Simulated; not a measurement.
Native point defects in metastable zinc-blende AlN, N-rich limit (Δμ(Al) = -2.69 eV, Δμ(N) = 0.00 eV), Fermi level 0.30 eV above the valence-band maximum.

These are PBE, PAW (plane waves to 420 eV) values and carry that method's errors. Cell and caveats: 64-site cell; 2×2×2 shifted k-points; host gap 3.31 eV; charged states image-corrected; corrections pass 1 eV, so highly charged states may be off by several tenths; flagged in the runs: for all the defects listed a doubtful potential alignment and a strain field that reaches the edge of the cell. Brackets name the starting site: the N interstitial started in the void binds to a lattice N and ends as an N–N split pair, so both N starts give essentially the same defect.

```csv
defect,charge,E_f at the VBM (eV)
Al interstitial [void with 4N nearest],+3,1.96
N interstitial started as a split pair with N,+2,3.15
N interstitial started as a split pair with N,+1,3.34
N interstitial started as a split pair with N,0,4.90
N interstitial started as a split pair with N,−1,7.07
N interstitial [void with 4N nearest],+2,3.15
N interstitial [void with 4N nearest],+1,3.34
N interstitial [void with 4N nearest],0,4.90
N interstitial [void with 4N nearest],−1,7.06
```

Task: Which of these defects is cheapest at this Fermi level, each in its lowest charge state (E_f = E_f(VBM) + q E_F)?

Result: Al interstitial [void with 4N nearest]: q = +3, 1.96 + (+3)(0.3) = 2.86 eV; N interstitial [void with 4N nearest]: q = +1, 3.34 + (+1)(0.3) = 3.64 eV; N interstitial started as a split pair with N: q = +1, 3.34 + (+1)(0.3) = 3.64 eV. Not listed: Al vacancy, N vacancy, N vacancy (broken-bond start). The cheapest of those listed is Al interstitial [void with 4N nearest].
